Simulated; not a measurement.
Starting structure for a constructed model of the (111)A surface of zinc-blende InSb, In-terminated, 2x2 Al adatom at H3 (bottom of the slab: 3 H on 4 bottom sites).

```
CELL_PARAMETERS angstrom
      9.38685     0.00000     0.00000
     -4.69342     8.12925     0.00000
      0.00000     0.00000    31.50000
ATOMIC_POSITIONS crystal
  Sb 0.00000 0.00000 0.31605
  Sb 0.50000 0.00000 0.31605
  Sb 0.00000 0.50000 0.31605
  Sb 0.50000 0.50000 0.31605
  In 0.33333 0.16667 0.34646
  In 0.83333 0.16667 0.34646
  In 0.33333 0.66667 0.34646
  In 0.83333 0.66667 0.34646
  Sb 0.33333 0.16667 0.43770
  Sb 0.83333 0.16667 0.43770
  Sb 0.33333 0.66667 0.43770
  Sb 0.83333 0.66667 0.43770
  In 0.16667 0.33333 0.46812
  In 0.66667 0.33333 0.46812
  In 0.16667 0.83333 0.46812
  In 0.66667 0.83333 0.46812
  Sb 0.16667 0.33333 0.55936
  Sb 0.66667 0.33333 0.55936
  Sb 0.16667 0.83333 0.55936
  Sb 0.66667 0.83333 0.55936
  In 0.00000 0.00000 0.58977
  In 0.50000 0.00000 0.58977
  In 0.00000 0.50000 0.58977
  In 0.50000 0.50000 0.58977
  Sb 0.00000 0.00000 0.68102
  Sb 0.50000 0.00000 0.68102
  Sb 0.00000 0.50000 0.68102
  Sb 0.50000 0.50000 0.68102
  In 0.33333 0.16667 0.71143
  In 0.83333 0.16667 0.71143
  In 0.33333 0.66667 0.71143
  In 0.83333 0.66667 0.71143
  H  0.00000 0.00000 0.26018
  H  0.50000 0.00000 0.26018
  H  0.00000 0.50000 0.26018
  Al 0.16667 0.33333 0.73982
```

All values below come from PBE (plane waves to 420 eV, PAW).

Slab: 36 atoms, 15.1 Å thick at the start with caps and adatoms; k 3x3x1, smearing 0.025 eV, dipole-corrected; 8 atoms held, the rest relaxed; held to the start's symmetry, so lower structures may exist; no spin (no spin-polarised run to compare, though such a face may carry moments), no spin-orbit, no U. Held atoms (counted from 1): 9, 10, 11, 12, 13, 14, 15, 16.

Problem. Which atoms move most when this structure relaxes, how far, and what energy is gained?

Solution. the energy falls by 1.37 eV. In PBE it lies 0.03 eV a 1x1 cell over the lowest computed structure of the same composition (2x2 Al adatom at T4). Moves over a fifth of the largest (Å, atoms counted from 1):

```
atom     Δx     Δy     Δz
----  -----  -----  -----
In32   0.00   0.00  -0.75
Al36   0.01   0.00   0.65
Sb4    0.00   0.00  -0.46
Sb26   0.01   0.00   0.43
In30   0.10   0.06   0.31
In29  -0.09   0.06   0.31
In31   0.01  -0.11   0.31
In22   0.01   0.00   0.28
H33   -0.02   0.01   0.28
H34    0.03   0.01   0.28
H35   -0.01  -0.02   0.28
Sb1    0.05  -0.02   0.24
Sb2   -0.04  -0.02   0.24
Sb3    0.00   0.05   0.24
In5    0.00   0.24   0.01
In7    0.21  -0.12   0.01
In8   -0.20  -0.12   0.00
```

Path of the relaxation:

```json
[
 {"step": "1", "E − E_final (eV)": "1.365"},
 {"step": "2", "E − E_final (eV)": "0.667"},
 {"step": "3", "E − E_final (eV)": "0.331"},
 {"step": "4", "E − E_final (eV)": "0.124"},
 {"step": "5", "E − E_final (eV)": "0.018"},
 {"step": "6", "E − E_final (eV)": "0.012"},
 {"step": "7", "E − E_final (eV)": "0.000"},
 {"step": "8", "E − E_final (eV)": "0.000"}
]
```
